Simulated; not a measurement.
The parent structure is Bi$_{2}$Te$_{3}$ in the Bi2Te3 type structure (space group R-3m, No. 166).

```yaml
crystal:
  lattice:
    - [2.19356, 1.26645, 10.09527]
    - [-2.19356, 1.26645, 10.09527]
    - [0.00000, -2.53291, 10.09527]
  atoms:
    - { symbol: Bi, position: [0.40015, 0.40015, 0.40015] }
    - { symbol: Bi, position: [0.59985, 0.59985, 0.59985] }
    - { symbol: Te, position: [0.00000, 0.00000, 0.00000] }
    - { symbol: Te, position: [0.20935, 0.20935, 0.20935] }
    - { symbol: Te, position: [0.79065, 0.79065, 0.79065] }
```

Level of theory: PBE-D3(BJ) (PAW; 420 eV plane waves; without spin-orbit coupling).

Base values:

The smallest direct gap is 0.26 eV.

It is then changed as follows: a free-standing slab of 1 layer (5 atoms, 5 a layer) is cut normal to the stacking axis, with 15 Å of vacuum and the in-plane cell relaxed.

Q: Predict the new electron mass, gap character and smallest direct gap.

A: The electron mass (in plane) amounts to 0.093 mₑ (at Γ); the gap character amounts to indirect, K–Γ (83 % along) → Γ; the smallest direct gap goes up by 1.05 eV, from 0.26 eV to 1.31 eV.

With Bi and Te present, leaving out spin-orbit coupling can change the band edges. Effective masses come from finite differences of ±0.01 Å⁻¹. No phonon test of stability was made. A zero or small gap of Bi2Te3 can be the functional's error rather than a property of the material. k-point labels follow each cell's own Brillouin zone.
